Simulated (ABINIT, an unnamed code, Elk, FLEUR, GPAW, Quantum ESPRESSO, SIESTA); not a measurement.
# BMoWC (Cmcm, 8 atoms in the cell) computed with different codes at matched settings

Self-consistent single point, at a second geometry (lattice scaled by 0.98). First geometry:

```xyz
8
Lattice="1.5648 -8.7549 0.0000 1.5648 8.7549 0.0000 0.0000 0.0000 3.0780" Properties=species:S:1:pos:R:3 pbc="T T T"
B      1.5648    -0.4964     0.7695
B      1.5648     0.4964     2.3085
Mo     1.5648    -3.2356     0.7695
Mo     1.5648     3.2356     2.3085
W      1.5648    -7.4930     0.7695
W      1.5648     7.4930     2.3085
C      1.5648    -5.4033     0.7695
C      1.5648     5.4033     2.3085
```

Shared settings, as the unnamed code writes them: kpoints.mp_grid.grid = 5 5 5; scf.occupations.method = fermi_dirac; scf.occupations.width = 0.01 Ry. Potentials and cutoffs stand in the table.

```json
[
 {"code": "SIESTA", "model": "GGA PBEsol, numerical atomic orbitals DZP, PseudoDojo PBEsol standard norm-conserving potentials (rewritten from UPF to PSML)", "ΔF from the first geometry (meV/atom)": "9.6", "largest force (eV/Å)": "0.312", "cutoff": "grid 400 Ry"},
 {"code": "GPAW", "model": "PBEsol, GPAW PAW datasets PBEsol (made by gpaw-setup)", "ΔF from the first geometry (meV/atom)": "-0.5", "largest force (eV/Å)": "0.243", "cutoff": "950 eV"},
 {"code": "Quantum ESPRESSO", "model": "PBEsol, GBRV 1.5 ultrasoft (PBESOL) pseudopotentials", "ΔF from the first geometry (meV/atom)": "1.7", "largest force (eV/Å)": "0.318", "cutoff": "40 Ry"},
 {"code": "Elk", "model": "PBEsol, all-electron FP-LAPW, Elk's shipped species files, default APW+lo basis", "ΔF from the first geometry (meV/atom)": "12.6", "largest force (eV/Å)": "–", "cutoff": "rgkmax 7"},
 {"code": "FLEUR", "model": "PBEsol, all-electron FLAPW (FLEUR), scalar-relativistic valence", "ΔF from the first geometry (meV/atom)": "3.5", "largest force (eV/Å)": "0.291", "cutoff": "Kmax 4.5 1/bohr"},
 {"code": "unnamed code", "model": "PBEsol, PAW files made with PBE", "ΔF from the first geometry (meV/atom)": "1.3", "largest force (eV/Å)": "0.267", "cutoff": "default"},
 {"code": "ABINIT", "model": "PBEsol, norm-conserving pseudopotentials (PseudoDojo nc-sr-04 PBEsol standard)", "ΔF from the first geometry (meV/atom)": "3.4", "largest force (eV/Å)": "0.267", "cutoff": "1116 eV"}
]
```

For Quantum ESPRESSO (by 1.5 GPa) the energy change implies a higher mean pressure, against the two pressures, than for the other programs: a sign of finite-basis (Pulay) stress.

Size of the force on each atom (eV/Å): Sizes of forces hide their directions.

```csv
code,B1,B2,Mo3,Mo4,W5,W6,C7,C8
SIESTA,0.312,0.312,0.001,0.001,0.023,0.023,0.305,0.305
GPAW,0.136,0.136,0.025,0.025,0.155,0.155,0.243,0.243
Quantum ESPRESSO,0.148,0.148,0.006,0.006,0.134,0.134,0.318,0.318
FLEUR,0.144,0.144,0.009,0.009,0.136,0.136,0.291,0.291
unnamed code,0.135,0.135,0.035,0.035,0.131,0.131,0.267,0.267
ABINIT,0.147,0.147,0.057,0.057,0.135,0.135,0.267,0.267
```

A dash marks a value that a program does not give, or that is left out as unsure.

On the unnamed code's run: spin-orbit coupling is off. Spin polarisation is off.

The spread over the programs that give each value: ΔF from the first geometry within 13.1 meV/atom; largest force within 0.075 eV/Å.

SIESTA uses small atom-centred bases, whose incompleteness enters pressures, forces and empty levels differently from a plane-wave cutoff. Elk and FLEUR treat all electrons, but the usual bases taken here (sphere radii, linearisation, local orbitals, empty states) were not tested for convergence, so the values are no reference for the others. In the pressure, SIESTA (by 2.69) and Quantum ESPRESSO (by 1.36) lie more than 1 GPa from the median of the plane-wave programs. In the force vectors, SIESTA (by 0.171) lies more than 0.08 eV/Å from the median of the plane-wave programs.

The shared mesh is coarse (it stands for a supercell whose shortest vector is 15 Å), so the values are not converged in it.

The starting cell comes from a database of computed structures (which also holds hypothetical and non-ambient phases and stackings), without a prior relaxation at this level. For this run, on top of that: lattice scaled by 0.98.

Keys are those of the unnamed code.
